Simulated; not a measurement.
**Effect of tensor shear ε_xz = +1.33 % on AlN**

Start from AlN in the wurtzite structure (space group P6_3mc, No. 186; a = 3.1138 Å, c = 4.9833 Å). Axes: x lies along a and z along c of the hexagonal cell.

Now apply this change: tensor shear ε_xz = +1.33 % (engineering shear γ = 0.0266); the atoms relax in the strained cell.

Calculations: PBEsol, no SOC. Settings: 12×12×7 k-points, 0.05 eV Fermi–Dirac smearing.

```csv
quantity,base,changed,shift
space group,P6_3mc (No. 186),Cc (No. 9),–
shortest interatomic distance,1.891 Å,1.887 Å,-0.0048 Å
energy relative to the base (free energy F),0 meV/atom,+2.6 meV/atom,+2.6 meV/atom
"pressure (mean of the normal stresses, compression positive)",0.01 GPa,0.02 GPa,+0.01 GPa
band gap,4.09 eV,4.06 eV,-0.035 eV
gap character,direct at Γ,direct at Γ,–
"valence-band top at Γ (three highest levels, from the VBM)","0.00, -0.22, -0.22 eV","0.00, -0.25, -0.28 eV",–
"stress (xx, yy, zz, yz, xz, xy; compression positive)",–,"(-0.10, 0.02, 0.12, 0.00, -2.95, 0.00) GPa",–
```

Final structure:

```yaml
crystal:
  lattice:
    - [3.11381, 0.00000, 0.04141]
    - [-1.55691, 2.69664, -0.02071]
    - [0.06628, 0.00000, 4.98335]
  atoms:
    - { symbol: Al, position: [0.33179, 0.66660, 0.00004] }
    - { symbol: Al, position: [0.66518, 0.33340, 0.50004] }
    - { symbol: N, position: [0.33493, 0.66684, 0.38196] }
    - { symbol: N, position: [0.66810, 0.33316, 0.88196] }
```

Cost of the whole job for the changed cell (relaxation, final SCF and bands): roughly 30 core-seconds.

Gaps are Kohn–Sham eigenvalue differences; semilocal functionals usually give less than the measured gap. No phonon test of stability was made. k-point labels follow each cell's own Brillouin zone.
